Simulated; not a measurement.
Consider a 20-atom cell of (K,Na)(Nb,Ta)O3 started in the perovskite structure, site fractions K 0.250, Na 0.750, Nb 0.500, Ta 0.500, short-range order among nearest neighbours -0.33 on the K/Na sites and 0.33 on the Nb/Ta sites (0 is random, a negative value favours unlike neighbours), space group P1 at the end. Its start:

```yaml
crystal:
  lattice:
    - [4.05086, 4.03572, 0.00718]
    - [-4.02853, 4.01345, -0.00226]
    - [0.00949, 0.00495, 8.00092]
  atoms:
    - { symbol: Na, position: [0.04495, 0.99463, 0.01468] }
    - { symbol: K, position: [0.00934, 0.00244, 0.50326] }
    - { symbol: Na, position: [0.54561, 0.50118, 0.01375] }
    - { symbol: Na, position: [0.54481, 0.49881, 0.51118] }
    - { symbol: Ta, position: [0.51515, 0.00279, 0.25398] }
    - { symbol: Nb, position: [0.51989, 0.00321, 0.75755] }
    - { symbol: Ta, position: [0.01626, 0.50145, 0.25493] }
    - { symbol: Nb, position: [0.02162, 0.50331, 0.75838] }
    - { symbol: O, position: [0.48210, 0.00228, 0.00132] }
    - { symbol: O, position: [0.49364, 0.00821, 0.49747] }
    - { symbol: O, position: [0.98399, 0.50871, 0.00174] }
    - { symbol: O, position: [0.98146, 0.50139, 0.49780] }
    - { symbol: O, position: [0.24972, 0.74875, 0.24719] }
    - { symbol: O, position: [0.23630, 0.75820, 0.74989] }
    - { symbol: O, position: [0.73595, 0.26265, 0.24416] }
    - { symbol: O, position: [0.73345, 0.26035, 0.75266] }
    - { symbol: O, position: [0.23774, 0.24799, 0.24365] }
    - { symbol: O, position: [0.23708, 0.25263, 0.75340] }
    - { symbol: O, position: [0.74958, 0.76018, 0.24522] }
    - { symbol: O, position: [0.73425, 0.75038, 0.74988] }
```

Calculation: PBE (plane waves to 420 eV, PAW). Scalar-relativistic, without spin–orbit coupling; the runs are not spin-polarised; PBE gaps are too small against experiment. Its k-point mesh 4×4×3, Fermi–Dirac width 0.01 eV.

Predict the relaxed alloy's volume, neighbour distances and gap.


- volume per atom: 12.65 Å³
- Na–O bonds (within 1.22 times the sum of covalent radii): 2.631 Å on average, from 2.482 to 2.828 (18); this limit leaves out the longer half of the twelve-fold oxygen shells
- Na–Nb neighbour distances, not bonds (within 1.22 times the sum of covalent radii): 3.451 Å on average, from 3.368 to 3.504 (12)
- Na–Ta neighbour distances, not bonds (within 1.22 times the sum of covalent radii): 3.449 Å on average, from 3.357 to 3.558 (12)
- K–O bonds (within 1.22 times the sum of covalent radii): 2.842 Å on average, from 2.707 to 3.139 (12)
- PBE gap over the mesh and listed points off it: 2.29 eV
